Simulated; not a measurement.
Start from Pt in the fcc (Cu type) structure (space group Fm-3m, No. 225; a = 3.9721 Å; relaxed with 0.1 eV smearing). Axes: x, y, z lie along the cube axes.

Method: PBE, spin-orbit coupling left out.

Strains are applied to the cell and any free atomic positions relax; under biaxial strain the out-of-plane vector relaxes too.

One change was made to it. Results:

| quantity | base | after |
|---|---|---|
| band gap | zero | zero |
| energy relative to the base (free energy F) | 0 meV/atom | +5.3 meV/atom |
| shortest interatomic distance | 280.9 pm | 276.7 pm |

What was done to the base?
A) biaxial strain +1.50 %, plane normal [001], relaxed out of plane
B) biaxial strain −1.50 %, plane normal [001], relaxed out of plane
C) biaxial strain −1.00 %, plane normal [001], relaxed out of plane
D) biaxial strain −2.50 %, plane normal [001], relaxed out of plane
E) biaxial strain −2.00 %, plane normal [001], relaxed out of plane

B, biaxial strain −1.50 %, plane normal [001], relaxed out of plane. For comparison, the shortest interatomic distance in the other runs: biaxial strain +1.50 %, plane normal [001], relaxed out of plane gives 280.0 pm; biaxial strain −2.50 %, plane normal [001], relaxed out of plane gives 273.8 pm; biaxial strain −2.00 %, plane normal [001], relaxed out of plane gives 275.2 pm; biaxial strain −1.00 %, plane normal [001], relaxed out of plane gives 278.1 pm.

Stability against distortions was not tested. The final runs are not spin-polarised.
